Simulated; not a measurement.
In a bare Mg wire along [0001], 10 atoms a period, spin-degenerate bands cross the Fermi level 3 times between Γ and the zone edge.

Level of theory: PBE (plane waves to 420 eV, PAW). Mesh 1×1×12. No spin polarisation. Isolated but for its images some 11 Å away. An idealised model, cut from the bulk lattice. Symmetry and one short period hold its shape; lower forms weren't sought.

Question: What are the conductance and the two-terminal resistance of a perfect, endless piece?

Answer: Each crossing on the half of the zone with k > 0 has a partner at −k, so it gives one mode in each direction. Counting spin there are 6 modes, each carrying e²/h = 38.74 μS. G = 6 × 38.74 = 232.4 μS and R = 1/G = 4.30 kΩ, whatever the length. This holds at zero temperature and for the computed Fermi level. Bands peak only about 1 meV below it, closer than this mesh and a smearing of 0.05 eV can settle, so a slight downward shift of the level would add modes. Scattering by phonons, roughness and contacts can only raise R.
